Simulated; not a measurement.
CSi has the cubic space group F-43m (No. 216), the zinc blende structure, Pearson symbol cF8. Conventional cell: a = b = c = 4.3291 Å, α = β = γ = 90.00°. C on 4d sees 4 Si at 1.875 Å (tetrahedral). Si on 4a sees 4 C at 1.875 Å (tetrahedral). (Neighbours: up to the widest gap in distance over summed covalent radii, below 1.35, at either atom.)
(The calculation used a cell of 2 atoms; values per cell refer to that cell.)

Another polymorph of this substance is known too; which is more stable was not tested here. Dynamical quadrupoles are not included, which affects long acoustic waves in this non-centrosymmetric crystal.

**Question.** By how much do the lattice constants and the volume change from 300 K to 450 K (quasi-harmonic approximation, LDA), and how far does the bulk modulus soften?

**Answer.** a by 0.05 %, the volume by 0.14 %; B_T goes from 224 to 222 GPa. Whether this phase is the stable one at each condition was not tested.
